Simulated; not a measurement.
CsCl-type TlI (high-temperature phase), treated with PBE0 (plane waves, PAW).

Numerical settings: plane-wave cutoff 500 eV, 6×6×6 k mesh, gaussian smearing 0.02 eV, scalar-relativistic PAW data made under PBE.

Cell (relaxed with r²SCAN):

```
CELL_PARAMETERS angstrom
      4.24475     0.00000     0.00000
      0.00000     4.24475     0.00000
      0.00000     0.00000     4.24475
ATOMIC_POSITIONS crystal
  Tl 0.00000 0.00000 0.00000
  I  0.50000 0.50000 0.50000
```

Problem. Give the computed band gap.

Solution. 
- band gap = 3.03 eV (on the SCF k mesh)

Note: cell and atoms aren't relaxed at this level (pressure 0.2 GPa).

Spin–orbit coupling is not included; with these elements it can move the gap by several tenths of an eV or more.

Static lattice: no zero-point or thermal effects.

Computing time: about 90 core-seconds (a rough figure).

The program is a first-principles code.
